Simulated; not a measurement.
Base system: Al2Au (space group Fm-3m, No. 225; a = 6.0611 Å; relaxed with 0.1 eV smearing). Axes: x, y, z lie along the cube axes.

The values are results of PBE, no SOC, not measurements.

Strains are applied to the cell and any free atomic positions relax; under biaxial strain the out-of-plane vector relaxes too.

One change was made to it. Results:

The energy grows by 3.3 meV/atom; the pressure (mean of the normal stresses, compression positive) goes from zero to 1.5 GPa.

### Question
Which of these changes matches the shifts?
A) biaxial strain −1.67 %, plane normal [111], relaxed out of plane
B) biaxial strain −1.25 %, plane normal [111], relaxed out of plane
C) biaxial strain +0.83 %, plane normal [111], relaxed out of plane

### Answer
B, biaxial strain −1.25 %, plane normal [111], relaxed out of plane. For comparison, the energy relative to the base in the other runs: biaxial strain −1.67 %, plane normal [111], relaxed out of plane gives +5.9 meV/atom; biaxial strain +0.83 %, plane normal [111], relaxed out of plane gives +1.4 meV/atom.

Whether these cells are dynamically stable was not tested.
